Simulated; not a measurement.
Defect calculation: O vacancy in wurtzite BeO

Method: PBE, PAW (plane waves to 420 eV). The supercell holds 96 host sites (3×2×2 repeats of the orthorhombic cell, which is twice the primitive wurtzite cell), with a 2×2×2 shifted k-point sampling for the final energies. Site at the start: the O site. Finite-size and sampling errors can reach tenths of an eV here.  Spin–orbit coupling is left out. Each state is the lowest found from its start.

```json
[
 {"charge": "+2", "moment (μB)": "not spin-polarised", "largest move off a lattice site (Å)": "0.55"},
 {"charge": "+1", "moment (μB)": "1.0", "largest move off a lattice site (Å)": "0.23"},
 {"charge": "0", "moment (μB)": "not spin-polarised", "largest move off a lattice site (Å)": "0.04"},
 {"charge": "−1", "moment (μB)": "1.0", "largest move off a lattice site (Å)": "0.27"}
]
```

All states together cost about 110 core-minutes (a rough figure).
